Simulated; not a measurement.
Functionals side by side, with their cost (level): ZrO2 (Pbca, 24 atoms in the cell)

Cell: a = 5.5212 Å, b = 9.8582 Å, c = 5.8554 Å, α = 90.00°, β = 90.00°, γ = 90.00°.

Program: an electronic-structure code, default PAW files made with PBE; each row names its functional.

Base settings: kpoints.mp_grid.grid = 6 3 5; hamiltonian.xc = pbesol; hamiltonian.pseudopotentials = {kind: paw} (the program's default PAW files); scf.occupations.method = methfessel_paxton; scf.occupations.width = 0.0037 Ry.

Differences are taken from r2SCAN, a reference of convenience: it is no measurement, and no ranking of the functionals follows.

Core times come from one kind of shared machine and are given to one figure; runs under 30 s give none.

The starting cell was generated: these elements placed on a structure prototype, without a prior relaxation; it need not be a known phase or ordering of this composition. Its lattice was rescaled by a random factor within 2.5 % of one. The program's pressure includes its estimate of the finite-basis (Pulay) stress.

| level | gap on the mesh less reference (eV) | pressure less reference (GPa) | largest difference in the force on any atom (eV/Å) | core time / reference (rough) |
|---|---|---|---|---|
| LDA (PW92) | -0.642 | -6.91 | 0.143 | 0.4 |
| BLYP | -0.484 | 8.10 | 0.195 | 0.5 |
| PBEsol | -0.598 | -2.51 | 0.054 | 0.5 |
| r2SCAN | 0.000 | 0.00 | 0.000 | 1 |

Left out of this page: 2 runs of the series held back from this collection.

Keys are those of the program.
